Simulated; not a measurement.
Thermal properties of Al (fcc (Cu type), Fm-3m) at 300 K from quasi-harmonic lattice dynamics (plane waves, PAW), for several functionals and conditions. The first row is the reference, at zero pressure. The meshes differ between rows, and going from the finest to the coarsest moves α_L from 21.1 to 23.9, as much as the functionals seem to, so the small differences in α_L and γ between PBEsol at zero pressure and the other two functionals can't be put down to the functional alone. LDA and PBE share the same meshes and can be compared more directly. The effect of pressure is far larger. The run noted for some of its cells that some bands missed the eigensolver's tolerance.

| run | q mesh / k mesh | V (Å³/atom) | α_L (10⁻⁶/K) | bulk modulus B_T (GPa) | γ | C_P (J/mol/K) |
|---|---|---|---|---|---|---|
| PBEsol | 7×7×7 / 21×21×21 | 16.54 | 21.1 | 74.7 | 2.03 | 24.1 |
| PBEsol, coarser phonon mesh (3×3×3) | 3×3×3 / 15×15×15 | 16.54 | 23.9 | 72.9 | 2.24 | 24.3 |
| LDA (phonon mesh 4×4×4) | 4×4×4 / 16×16×16 | 16.15 | 22.4 | 75.5 | 2.13 | 24.2 |
| PBE (phonon mesh 4×4×4) | 4×4×4 / 16×16×16 | 16.87 | 23.9 | 69.1 | 2.16 | 24.4 |
| PBEsol, pressure 15 GPa | 4×4×4 / 16×16×16 | 14.32 | 10.4 | 138 | 1.70 | 22.2 |
| PBEsol, pressure 30 GPa | 4×4×4 / 16×16×16 | 13.07 | (withheld) | (withheld) | 1.50 | 21.0 |

Task: Complete the blanks.

Result: 
- PBEsol, pressure 30 GPa, α_L (10⁻⁶/K): 6.8
- PBEsol, pressure 30 GPa, bulk modulus B_T (GPa): 193

No phase change or melting is allowed for: the numbers belong to this structure as given. The runs of Al (LDA), Al (PBE), Al (PBEsol) noted for some cells that some bands missed the eigensolver's tolerance; how far this moves their values was not measured.

The PAW data sets were generated under PBE and serve the other functionals too.

The program is a first-principles code.
